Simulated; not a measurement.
## A computed series for Nb: response to strain

Consider Nb in the bcc (W type) structure (space group Im-3m, No. 229; a = 3.248 Å; relaxed with 0.1 eV smearing). Axes: x, y, z lie along the cube axes.

Strains are applied to the cell and any free atomic positions relax; under biaxial strain the out-of-plane vector relaxes too.

Level of theory: plane-wave PAW DFT at the LDA level (unnamed code 420 eV), no spin-orbit coupling.

| biaxial strain, plane normal [111], relaxed out of plane (%) | out-of-plane strain (%) |
|---|---|
| -1.67 | 3.01 |
| -1.25 | 2.25 |
| -0.83 | 1.50 |
| -0.42 | ? |
| 0 | 0.00 |

### Question
Fit ε⊥ = −νε + γε² (strains in %) to the rows shown and predict the withheld row.

### Answer
Least squares on the printed values gives ν = 1.81 (the biaxial Poisson response) and γ = -0.003 (largest residual 0.00 %); this predicts 0.76 %, and the run gives 0.76 %, in agreement.

Whether these cells are dynamically stable was not tested. The final runs are not spin-polarised.
